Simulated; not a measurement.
**Pt under a change: tensor shear ε_xy = +0.29 %**

The parent structure is Pt in the fcc (Cu type) structure (space group Fm-3m, No. 225; a = 3.972 Å; relaxed with 0.1 eV smearing). Axes: x, y, z lie along the cube axes.

Perturbation: a pure shear with ε_xy = ε_yx = 0.0029, atoms relaxed at fixed cell.

All numbers come from PBE/PAW, without spin-orbit coupling. Settings: 28×28×28 k-points, 0.1 eV Fermi–Dirac smearing.

- Volume per atom = 15.67 Å³ (base 15.67 Å³)
- Space group = Immm (No. 71) (base Fm-3m (No. 225))
- Energy relative to the base (free energy F) = +0.1 meV/atom
- Pressure (mean of the normal stresses, compression positive) = 0.0 GPa (base 0.0 GPa)
- Band gap = zero (base zero)
- Stress (xx, yy, zz, yz, xz, xy; compression positive) = (0.0, 0.0, 0.0, 0.0, 0.0, -0.4) GPa

Cost of the whole job for the changed cell (relaxation, final SCF and bands): very roughly 80 core-seconds.

The cells carry an imposed strain or load. No phonon test of stability was made. The final runs are not spin-polarised.
